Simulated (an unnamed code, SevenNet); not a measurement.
# Lattice parameter c of BeSO4 (I-4, No. 82) at several levels of theory

No measured value is used here.

```json
[
 {"level (code)": "SevenNet-l3i5 (SevenNet)", "value (Å)": "6.965"},
 {"level (code)": "LDA (unnamed code)", "value (Å)": "6.865"},
 {"level (code)": "PBE (unnamed code)", "value (Å)": "6.976"},
 {"level (code)": "PBE-D3(BJ) (unnamed code)", "value (Å)": "6.955"},
 {"level (code)": "PBE-D4 (unnamed code)", "value (Å)": "6.954"},
 {"level (code)": "r²SCAN (unnamed code)", "value (Å)": "6.915"},
 {"level (code)": "r²SCAN-D4 (unnamed code)", "value (Å)": "6.906"}
]
```

The unnamed code's density-functional and Hartree–Fock values are scalar-relativistic unless marked +SOC, with PAW data made under PBE.

Machine-learned potentials (SevenNet-l3i5) are trained on DFT data, which may include these solids.

The unnamed code is a first-principles code.
